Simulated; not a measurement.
Here is the system:

End structure of a constructed model of the (111) surface of silicon, c(2x8) T4 adatoms (bottom of the slab: one H an atom):

```xyz
58
Lattice="7.7357 0.0000 0.0000 3.8679 13.3987 0.0000 0.0000 0.0000 26.0000" Properties=species:S:1:pos:R:3 pbc="T T T"
Si     1.9339     1.1166     9.5121
Si     3.8679     4.4662     9.5121
Si     5.8018     7.8159     9.5121
Si     7.7357    11.1656     9.5121
Si     5.8018     1.1166     9.5121
Si     7.7357     4.4662     9.5121
Si     9.6697     7.8159     9.5121
Si     3.8679    11.1656     9.5121
Si     3.8679     2.2331    10.3017
Si     5.8018     5.5828    10.3017
Si     7.7357     8.9325    10.3017
Si     9.6697    12.2821    10.3017
Si     7.7357     2.2331    10.3017
Si     1.9339     5.5828    10.3017
Si     3.8679     8.9325    10.3017
Si     5.8018    12.2821    10.3017
Si     3.8679     2.2324    12.7022
Si     5.8661     5.5470    12.6612
Si     7.7357     8.9301    12.7020
Si     9.6007    12.2448    12.6583
Si     7.7357     2.3038    12.6583
Si     1.8696     5.5470    12.6612
Si     3.8679     9.0108    12.6505
Si     5.8708    12.2448    12.6583
Si     0.0000    -0.0065    13.0804
Si     1.9491     3.3406    13.5576
Si     3.8679     6.7052    13.0781
Si     5.8057    10.0406    13.5502
Si     3.8679     0.0160    13.5642
Si     5.7867     3.3406    13.5576
Si     7.7357     6.7178    13.5647
Si     9.6658    10.0406    13.5502
Si     0.0000     0.0580    15.3642
Si     1.8103     3.4223    15.9752
Si     3.8679     6.6692    15.3651
Si     5.8496    10.1163    15.9648
Si     3.8679    -0.1935    15.9813
Si     5.9254     3.4223    15.9753
Si     7.7358     6.5765    15.9874
Si     9.6218    10.1163    15.9648
Si     1.8511     1.0635    16.4950
Si     3.8679     4.5678    16.4850
Si     5.6745     7.7618    16.4964
Si     7.7357    11.0764    17.0818
Si     5.8846     1.0635    16.4950
Si     7.7357     4.4706    17.1027
Si     9.7970     7.7618    16.4964
Si     3.8679    11.3439    16.4827
Si     0.0000     0.0255    17.7945
Si     3.8679     6.6887    17.7965
H      1.9203     1.1097     8.0085
H      3.8679     4.4823     8.0086
H      5.7928     7.8069     8.0084
H      7.7358    11.1313     8.0070
H      5.8155     1.1096     8.0085
H      7.7357     4.4668     8.0062
H      9.6787     7.8069     8.0084
H      3.8679    11.2195     8.0090
```

Slab: 58 atoms, 9.9 Å thick at the start with caps and adatoms (thin: gaps and levels are the slab's own); k 5x3x1, smearing 0.025 eV, dipole-corrected; 16 atoms held, the rest relaxed; held to the part of the start's symmetry that mesh and held atoms allow; no spin, no spin-orbit, no U. In PBE it is, or lies within 0.01 eV a 1x1 cell of, the lowest of the 3 structures of its composition computed so far; subsurface sites and larger cells were not tried.

**Question.** Estimate the highest filled level below the top vacuum level that PBE returns for this input.

**Answer.** 4.90 eV

**Question.** Give the gap of the slab on its k-mesh at the level PBE.

**Answer.** 0.56 eV
